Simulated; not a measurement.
Functionals compared on OH on the 1x1 (110) surface of zinc-blende GaAs (cut with top plane As + Ga), one in a 2x1 cell, started at the site 'hollow As-As-Ga-Ga', in the program (plane waves, PAW). The structure was relaxed with PBE; the other rows are single points on it, each with its references at the same level. Cutoff 420 eV (500 eV for r2SCAN). The points keep PBE's geometry, so the relaxation of a polaron and the settling of charge on one site are left out.

Host crystal: zinc-blende GaAs, with a band gap (PBE, scalar-relativistic without spin-orbit coupling).

Model: 22-atom slab, 8.6 Å thick at the start under the adsorbate (thin: gaps and levels are the slab's own), 3x4x1 mesh, Fermi-Dirac 0.01 eV, dipole correction, 8 atoms held, the rest relaxed; no symmetry held; spin-polarised, ending with about 0.8 μB a cell, a value that depends on the mesh; orders that need a larger cell were not tried, no spin-orbit, no U, no dispersion correction. The slab shows no gap over 0.04 eV on its mesh. At the end it is bonded to Ga. In PBE it is, or lies within 0.03 eV of, the lowest of the starts that converged. These notes are the PBE run's. r2SCAN: The program's check for a lower electronic state was not made. Adsorption energies are against H2O(g) − ½ H2(g). A negative adsorption energy means that the adsorbate is more stable on the surface than in its reference.

A dash marks a value that is undefined for that row or was read on another mesh.

| functional | adsorption energy (eV) | work function of the top face (eV) | rough cost of the single point |
|---|---|---|---|
| PBE | 0.52 | 4.94 | – |
| RPBE | 0.60 | 4.83 | very roughly 3 core-minutes |
| r2SCAN | (withheld) | – | around 7 core-minutes (rough) |

Problem. What belongs in the gaps?

Solution. 
- r2SCAN, adsorption energy (eV): 0.36

The program is an electronic-structure code.
